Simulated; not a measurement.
Time series of an NVE run of Be2C (antifluorite type), cell Be64C32, started from the crystal [in the run: it stayed crystalline; density 2.27 g/cm³, volume +8 % from the start crystal's]. Level of theory: PBE (plane waves, PAW). Free energies are counted from the first row's. On the run's last frame a denser k-mesh moved the forces by 0.070 eV/Å rms, the static pressure by -0.54 GPa and the free energy by -33 meV/atom, which is about how far such values are converged.

```
t (fs)  F − F0 (eV)  E_kin (eV)  P (GPa)
------  -----------  ----------  -------
0.0           0.000      20.730     1.15
75.0          0.142      20.587     1.74
150.0        -0.711      21.442     1.54
225.0        -0.098      20.829     1.63
300.0        -0.708      21.444     1.07
375.0        -1.021      21.750     0.81
450.0        -1.663      22.394     1.78
525.0        -0.962      21.691     0.90
600.0         0.264      20.472     1.47
675.0        -0.940      21.676     1.75
750.0        -0.894      21.632     1.90
825.0         0.495      20.242     1.58
900.0        -2.506      23.235    -0.06
975.0        -0.582      21.316     0.47
1050.0        2.014      18.735     2.15
1125.0       -2.236      22.960     0.87
1200.0       -0.912      21.649     1.15
1275.0        0.874      19.855     2.57
1350.0       -1.104      21.836     0.65
1425.0       -1.905      22.635     1.79
1500.0       -3.343      24.061     0.01
1575.0       -1.485      22.211     0.84
1650.0        1.129      19.599     1.91
1725.0       -0.657      21.388     1.68
1800.0       -3.586      24.309     0.24
1875.0        0.937      19.803     1.58
1950.0        0.677      20.053     1.71
2025.0       -0.434      21.163     1.34
2100.0        1.574      19.157     2.26
2175.0       -2.007      22.733     0.76
2250.0       -1.440      22.168     1.79
2325.0       -1.597      22.314     1.08
2400.0       -1.884      22.609     0.54
2475.0       -0.457      21.194     1.68
2550.0       -0.331      21.064     1.86
2625.0       -0.602      21.335     0.74
2700.0       -3.380      24.097    -0.42
2775.0        0.658      20.069     1.48
2850.0       -1.773      22.499     0.84
2925.0       -1.240      21.966     0.52
3000.0       -2.192      22.911     0.80
3075.0       -1.914      22.642     1.32
3150.0       -3.668      24.392     0.03
3225.0       -2.098      22.826     0.31
3300.0       -3.698      24.414    -0.76
3375.0       -0.531      21.263     1.15
3450.0       -0.494      21.221     0.90
3525.0        1.390      19.349     2.87
3600.0        0.757      19.982     2.42
3675.0       -2.828      23.559     0.49
3750.0       -0.748      21.479     1.09
3825.0       -1.765      22.489     0.90
3900.0       -1.637      22.359     1.96
3975.0       -2.321      23.041    -0.14
4050.0        1.066      19.666     1.85
4125.0        0.706      20.025     0.93
4200.0       -1.151      21.877     1.16
4275.0       -2.278      22.998     0.81
4350.0       -3.206      23.924    -0.23
4425.0        0.372      20.355     0.89
4500.0       -2.538      23.259     0.43
4575.0       -1.346      22.074     1.11
4650.0       -2.012      22.728     1.69
4725.0        0.359      20.368     1.81
4800.0       -0.891      21.616     0.61
4875.0        1.204      19.524     1.70
4950.0        0.077      20.646     1.55
```

Question: Estimate the mean temperature and pressure of the run and judge its energy conservation.

Answer: With 3N − 3 = 285 degrees of freedom, T = 2⟨E_kin⟩/((3N − 3)k_B) = 1758 ± 1 K over all steps; mean pressure 1.23 ± 0.04 GPa; F + E_kin drifts by -0.02 meV/atom per ps, negligible against the kinetic energy.
